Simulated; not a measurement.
## O on monolayer 1H MoS2, one in a 1x1 cell, started at the site 'over Mo at depth 1.6 Å'

Host crystal: monolayer 1H MoS2, with a band gap (PBE, scalar-relativistic without spin-orbit coupling).

Level of theory: PBE (plane waves to 420 eV, PAW).

Set-up: 4 atoms; mesh 6x6x1; 0.01 eV smearing; dipole correction on; 1 atoms held, the rest relaxed; start symmetry kept, larger cells not searched; spin-polarised, no spin-orbit, no U, no dispersion correction. The starting moment vanished. At the end it is bonded to Mo. In PBE this state lies 2.79 eV over the lowest of the starts that converged ('top S').

The adsorption energy against ½ O2(g) is 2.50 eV, the gap of the slab on its k-mesh is 0.84 eV and the highest filled level below the top vacuum level is 6.32 eV. The change of the step from the bottom to the top vacuum level, against the clean slab comes out as 0.84 eV. The energy released by relaxation is 0.092 eV. The height of the binding atom over the mean of the host atoms within 0.3 Å of the top one is 0.822 Å and the magnetic moment of the cell is 0.00 μB. The nearest host atoms of the binding atom are three equivalent top-layer S at 2.01 Å and the Mo beneath it at 2.27 Å; the bottom-layer S is 4.28 Å away. The largest move of a host atom comes out as 0.11 Å and the cost is around 30 core-seconds (rough).

A negative adsorption energy means that the adsorbate is more stable on the surface than in its reference.
